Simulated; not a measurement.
The reference is BeS in the zinc blende structure (space group F-43m, No. 216; a = 4.7964 Å).

Method: plane-wave PAW DFT at the LDA level (unnamed code 420 eV), without spin-orbit coupling.

Base values:

```
Property               Result
-------------------  --------
Pressure             0.00 GPa
Smallest direct gap   5.49 eV
```

Perturbation: every lattice vector is stretched by 1.00 %; the atoms relax in the strained cell.

Q: Estimate the effect on the mean gap deformation potential ΔEg/Δln V (Eg is the fundamental gap, indirect from Γ to X), pressure, smallest direct gap and energy relative to the base.

A: The mean gap deformation potential ΔEg/Δln V is +2.2 eV, as the indirect gap widens from 2.82 to 2.89 eV; the pressure goes from zero to -2.89 GPa; the smallest direct gap drops by 0.02 eV to 5.47 eV; the energy rises by 3.9 meV/atom.

Gaps are Kohn–Sham eigenvalue differences; semilocal functionals usually give less than the measured gap. Whether these cells are dynamically stable was not tested.
